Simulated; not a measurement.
How far PBE-D3(BJ) and r2SCAN+rVV10 part for Ba2HfO4, pressure 0.7 GPa

Start from Ba2HfO4 (space group I4/mmm, No. 139; a = 4.173 Å, c = 13.431 Å; a cell from a computed database, its experimental status unchecked).

(Cell as relaxed with PBE-D3(BJ).)

Levels (PAW, earlier PAW set): PBE-D3(BJ) (420 eV, no SOC); r2SCAN+rVV10 (500 eV, no spin-orbit coupling).

Each level relaxes its own structure.

```
base                 PBE-D3(BJ)  r2SCAN+rVV10
-------------------  ----------  ------------
volume per atom        16.70 Å³      16.54 Å³
lattice parameter a     4.173 Å       4.151 Å
band gap                3.47 eV       3.76 eV
```

One thing is altered: a hydrostatic pressure of 0.7 GPa.

```json
[
 {"quantity": "smallest direct gap", "PBE-D3(BJ)": "3.67 eV", "r2SCAN+rVV10": "[?]"},
 {"quantity": "gap character", "PBE-D3(BJ)": "indirect, S₀–Γ (57 % along) → M", "r2SCAN+rVV10": "[?]"},
 {"quantity": "volume per atom", "PBE-D3(BJ)": "16.61 Å³", "r2SCAN+rVV10": "[?]"}
]
```

Problem. What does r2SCAN+rVV10 give?

Solution. 
- smallest direct gap, r2SCAN+rVV10: 3.96 eV
- gap character, r2SCAN+rVV10: indirect, S₀–Γ (57 % along) → M
- volume per atom, r2SCAN+rVV10: 16.44 Å³

PBE-D3(BJ)'s smallest direct gap lies 0.29 eV below r2SCAN+rVV10's; PBE-D3(BJ)'s volume per atom lies 0.162 Å³ above r2SCAN+rVV10's (1.0 %); the two agree on the gap character. Neither level is exact; r2SCAN+rVV10 is the comparison here, not a measurement.

Spin-orbit coupling, missing from the scalar runs, can matter with Hf. Load acts through the strain it causes; cell and atoms are relaxed under it. Stability against distortions was not tested.
